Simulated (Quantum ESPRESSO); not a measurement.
Input and output of a self-consistent single point for InBi (R3m, 2 atoms in the cell) (Quantum ESPRESSO).

Method: PBEsol, PSlibrary PAW (PBE) pseudopotentials (plane waves; Quantum ESPRESSO).

```xyz
2
Lattice="0.0000 3.3937 3.3937 3.3937 0.0000 3.3937 3.3937 3.3937 0.0000" Properties=species:S:1:pos:R:3 pbc="T T T"
In     0.0289     0.0289     0.0289
Bi     1.6968     1.6968     1.6968
```

Reference input (self-consistent single point, DFT, PBEsol, plane waves, PSlibrary PAW (PBE) pseudopotentials): ecutwfc = 50 Ry; ecutrho = 500 Ry; occupations = smearing; smearing = gaussian; degauss = 0.0073499 Ry; input_dft = pbesol; potentials = {In: In.pbe-dn-kjpaw_psl.1.0.0.UPF, Bi: Bi.pbe-dn-kjpaw_psl.1.0.0.UPF}; K_POINTS = automatic 4 4 4 0 0 0; conv_thr = 1e-10 Ry. This run's input differs from it in these lines:

```diff
@@ -17,3 +17,3 @@
  smearing = 'gaussian'
- degauss = 0.0073499
+ degauss = 0.0036749
  input_dft = 'pbesol'
@@ -34,3 +34,3 @@
 K_POINTS {automatic}
-4 4 4  0 0 0
+8 8 8  0 0 0
```

Output, abridged:

```
     Self-consistent Calculation

     iteration #  1     ecut=    50.00 Ry     beta= 0.70

     Threshold (ethr) on eigenvalues was too large:
     Diagonalizing with lowered threshold

     total energy              =   -1300.56994501 Ry
     estimated scf accuracy    <       0.02519161 Ry

     iteration #  2     ecut=    50.00 Ry     beta= 0.70

     total energy              =   -1300.57373605 Ry
     estimated scf accuracy    <       0.00537052 Ry

     iteration #  3     ecut=    50.00 Ry     beta= 0.70

     total energy              =   -1300.57509548 Ry
     estimated scf accuracy    <       0.00040078 Ry

   [... 4 blocks of this kind left out ...]

     iteration #  8     ecut=    50.00 Ry     beta= 0.70

     total energy              =   -1300.57516828 Ry
     estimated scf accuracy    <          2.1E-10 Ry

     iteration #  9     ecut=    50.00 Ry     beta= 0.70
     End of self-consistent calculation

     the Fermi energy is     6.6209 ev

!    total energy              =   -1300.57516828 Ry
     estimated scf accuracy    <          3.2E-11 Ry
     smearing contrib. (-TS)   =      -0.00007498 Ry
     internal energy E=F+TS    =   -1300.57509330 Ry

     convergence has been achieved in   9 iterations

     Forces acting on atoms (cartesian axes, Ry/au):

     atom    1 type  1   force =    -0.00541891   -0.00541891   -0.00541891
     atom    2 type  2   force =     0.00541891    0.00541891    0.00541891

     Total force =     0.013274     Total SCF correction =     0.000004

          total   stress  (Ry/bohr**3)                   (kbar)     P=      -16.48
  -0.00011200   0.00002756   0.00002756          -16.48        4.05        4.05
   0.00002756  -0.00011200   0.00002756            4.05      -16.48        4.05
   0.00002756   0.00002756  -0.00011200            4.05        4.05      -16.48

   JOB DONE.
```

The run converged in 9 iterations. Against the reference run the free energy goes down by 72.3 meV/atom, the pressure goes from -1.23 to -1.65 GPa and the largest force goes from 0.259 to 0.241 eV/Å.

The starting cell is zincblende InBi, a hypothetical phase (InBi itself crystallizes in a tetragonal PbO-type structure), from a database of computed structures, without a prior relaxation at this level. Its lattice was rescaled by up to half a per cent. One atom was moved a little off its site on purpose, which lowers the symmetry to R3m.

Cost on one core of a shared machine: roughly 60 s.
